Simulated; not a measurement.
The reference is Ta in the bcc (W type) structure (space group Im-3m, No. 229; relaxed with 0.1 eV smearing).

```yaml
crystal:
  lattice:
    - [-1.65304, 1.65304, 1.65304]
    - [1.65304, -1.65304, 1.65304]
    - [1.65304, 1.65304, -1.65304]
  atoms:
    - { symbol: Ta, position: [0.00000, 0.00000, 0.00000] }
```

Cartesian axes are those of the cell as printed.

Level of theory: Kohn–Sham DFT with the r2SCAN functional, run with PAW and 500 eV plane waves, no SOC.

Strains are applied to the cell and any free atomic positions relax.

One change was made to it. Results:

```tsv
quantity	base	after
energy relative to the base (free energy F)	0 meV/atom	+2.2 meV/atom
shortest interatomic distance	2.863 Å	2.841 Å
```

### Question
Which change produced these results?
A. tensor shear ε_xy = +1.71 %
B. tensor shear ε_xy = +0.57 %
C. tensor shear ε_xy = +1.43 %
D. tensor shear ε_xy = +1.14 %

### Answer
D, tensor shear ε_xy = +1.14 %. For comparison, the energy relative to the base in the other runs: tensor shear ε_xy = +1.71 % gives +4.8 meV/atom; tensor shear ε_xy = +1.43 % gives +3.4 meV/atom; tensor shear ε_xy = +0.57 % gives +0.5 meV/atom.

Stability against distortions was not tested. All final runs are without spin polarisation.
